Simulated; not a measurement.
Unnamed-code run on HfCd (P4/nmm, 4 atoms in the cell): self-consistent single point.

Method: PBEsol, default PAW files made with PBE (plane waves; the unnamed code).

The change in words: the bulk crystal; kpoints.mp_grid.grid: 10 10 1 → 21 21 7. Reference geometry, a (001) slab of HfCd with vacuum along c:
```yaml
crystal:
  lattice:
    - [3.03202, 0.00000, 0.00000]
    - [0.00000, 3.03202, 0.00000]
    - [0.00000, 0.00000, 20.95851]
  atoms:
    - { symbol: Hf, position: [0.00000, 0.50000, 0.66601] }
    - { symbol: Hf, position: [0.50000, 0.00000, 0.33399] }
    - { symbol: Cd, position: [0.00000, 0.50000, 0.44670] }
    - { symbol: Cd, position: [0.50000, 0.00000, 0.55330] }
```

Reference input (self-consistent single point, DFT, PBEsol, plane waves, default PAW files made with PBE): basis.ecutwfc = 420 eV; kpoints.mp_grid.grid = 10 10 1; hamiltonian.xc = pbesol; hamiltonian.pseudopotentials = {kind: paw} (the program's default PAW files); scf.occupations.method = fermi_dirac; scf.occupations.width = 0.1 eV. This run's input differs from it in these lines:

Unnamed-code input:
```diff
@@ -4,8 +4,8 @@
     - [0.000000, 3.032024, 0.000000]
-    - [0.000000, 0.000000, 20.958513]
+    - [0.000000, 0.000000, 9.116648]
   atoms:
-    - { symbol: Hf, position: [0.000000, 0.500000, 0.666007] }
-    - { symbol: Hf, position: [0.500000, 0.000000, 0.333993] }
-    - { symbol: Cd, position: [0.000000, 0.500000, 0.446702] }
-    - { symbol: Cd, position: [0.500000, 0.000000, 0.553298] }
+    - { symbol: Hf, position: [0.000000, 0.500000, 0.881640] }
+    - { symbol: Hf, position: [0.500000, 0.000000, 0.118360] }
+    - { symbol: Cd, position: [0.000000, 0.500000, 0.377470] }
+    - { symbol: Cd, position: [0.500000, 0.000000, 0.622530] }
 basis:
@@ -13,3 +13,3 @@
 kpoints:
-  mp_grid: { grid: [10, 10, 1] }
+  mp_grid: { grid: [21, 21, 7] }
 hamiltonian:
```

The program printed (abridged):

```
SCF iter   1: F=—  HF=-47564.658090 eV  |F-HF|=—  |Δ(HF+E_count)|=         —  Δρ=7.37e-3  dr2=7.61e-2  ethr=1.77e-3  ⟨swp⟩=5.8  Hψ=46078  notcnv=0  defer=79
all-band conjugate gradients solve this SCF's bands
preconditioner: auto → Kerker (q_TF=auto, 2.771 Å⁻¹)
SCF iter   2: F=—  HF=-47564.647420 eV  |F-HF|=—  |Δ(HF+E_count)|=   1.07e-2  Δρ=3.11e-3  dr2=2.03e-2  ethr=8.27e-5  ⟨swp⟩=2.0  Hψ=18679  notcnv=0  defer=83
   [... lines left out ...]
SCF iter   5: F=—  HF=-47564.644761 eV  |F-HF|=—  |Δ(HF+E_count)|=   2.49e-4  Δρ=2.06e-4  dr2=5.38e-5  ethr=1.95e-7  ⟨swp⟩=2.9  Hψ=25199  notcnv=0  defer=84
SCF iter   6: F=—  HF=-47564.644748 eV  |F-HF|=—  |Δ(HF+E_count)|=   1.28e-5  Δρ=6.12e-5  dr2=5.94e-6  ethr=5.85e-8  ⟨swp⟩=2.0  Hψ=18554  notcnv=0  defer=84
SCF iter   7: F=—  HF=-47564.644747 eV  |F-HF|=—  |Δ(HF+E_count)|=   1.26e-6  Δρ=1.42e-5  dr2=3.31e-7  ethr=6.46e-9  ⟨swp⟩=2.1  Hψ=23073  notcnv=0  defer=84
SCF iter   8: F=-47564.644746 eV  HF=-47564.644746 eV  |F-HF|=4.98e-8  |Δ(HF+E_count)|=   3.34e-7  Δρ=4.49e-6  dr2=5.51e-8  ethr=1.09e-10  ⟨swp⟩=9.1  Hψ=63624  notcnv=0
SCF 1 converged in 8 iterations: F = -47564.644746 eV  dr2 = 5.51e-8
Free energy (F): -47564.644746 eV
Internal energy: -47564.568707 eV  (E = F + TS)
E sigma→0 (E₀):  -47564.606727 eV
Entropy (-TS):   -0.076040 eV (-19.010 meV/atom)
Fermi energy:    17.970105 eV
--- Forces (eV/Å), atoms counted from 1 ---
  atom   1  Hf     0.00000000     0.00000000    -0.15165779
  atom   2  Hf     0.00000000     0.00000000     0.15165779
  atom   3  Cd     0.00000000     0.00000000    -0.01891175
  atom   4  Cd     0.00000000     0.00000000     0.01891175
--- Stress (GPa, compression-positive) ---
       -0.742635       0.000000       0.000000
        0.000000      -0.742635       0.000000
        0.000000       0.000000      -1.505370
  P = ⅓ Tr σ = -0.9969 GPa (-9.969 kbar)
  The stress holds the Pulay correction. Without it, at fixed plane waves, as pw.x and ABINIT print it: P = -1.0387 GPa
```

The run converged in 8 iterations. Against the reference run on the slab, whose atoms lack neighbours at its two surfaces, the free energy goes down by 814 meV/atom and the largest force goes from 0.555 to 0.152 eV/Å.

The starting cell comes from a database of computed structures (which also holds hypothetical and non-ambient phases and stackings), without a prior relaxation at this level. Its lattice was rescaled by up to half a per cent. The unnamed code's pressure includes its estimate of the finite-basis (Pulay) stress.

Cost on one core of a shared machine: roughly 50 s.
